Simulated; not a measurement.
# MoP: x(Zr) = 0.333, 6 atoms, Cm

The reference is MoP (space group P-6m2, No. 187; a = 3.241 Å, c = 3.195 Å).

The other end (x = 1) is ZrP (space group P-6m2, No. 187; a hypothetical phase, not in the database extracts checked): 18.98 Å³/atom, gap zero; this end may not be an ambient phase.

Now apply this change: Zr replaces 33.3 % of the Mo, ordered in a cell of 6 atoms (starting symmetry Cm) and fully relaxed.

Level of theory: PBE (PAW, no SOC). Settings: 15×15×7 k-points, 0.05 eV Fermi–Dirac smearing, for the changed cell.

```json
[
 {"quantity": "volume per atom", "base": "14.53 Å³", "changed": "15.79 Å³", "shift": "+1.26 Å³"},
 {"quantity": "density", "base": "7.25 g/cm³", "changed": "6.59 g/cm³", "shift": "-0.66 g/cm³"},
 {"quantity": "band gap", "base": "zero", "changed": "zero", "shift": "–"},
 {"quantity": "mixing energy (to 0.01 eV only: unlike meshes or grids) (against an end that may be hypothetical)", "base": "–", "changed": "+0.02 eV/atom", "shift": "–"},
 {"quantity": "deviation of the volume from the linear (Vegard-type) interpolation", "base": "–", "changed": "-1.4 %", "shift": "–"},
 {"quantity": "mean first-shell distances", "base": "–", "changed": "Mo–P 2.507 Å (end compound 2.460 Å), Zr–P 2.579 Å (end compound 2.682 Å)", "shift": "–"}
]
```

Final structure:

```yaml
crystal:
  lattice:
    - [4.38808, -1.65148, 0.00000]
    - [4.38808, 1.65148, 0.00000]
    - [-1.40078, 0.00000, 6.53847]
  atoms:
    - { symbol: Mo, position: [0.99809, 0.99809, 0.99853] }
    - { symbol: Mo, position: [0.66739, 0.66739, 0.66707] }
    - { symbol: Zr, position: [0.33435, 0.33435, 0.33394] }
    - { symbol: P, position: [0.71157, 0.71157, 0.03960] }
    - { symbol: P, position: [0.39184, 0.39184, 0.73059] }
    - { symbol: P, position: [0.06343, 0.06343, 0.39694] }
```

Cost of the whole job for the changed cell (relaxation, final SCF and bands): very roughly 14 core-minutes.

Each cell is one ordered arrangement of few atoms, which overstates ordering effects compared with a random alloy. No phonon test of stability was made. All final runs are without spin polarisation. An odd electron count without spin: ZrMo2P3, MoP and ZrP. ZrP has a high density of states at the Fermi level and may be magnetic at this level.
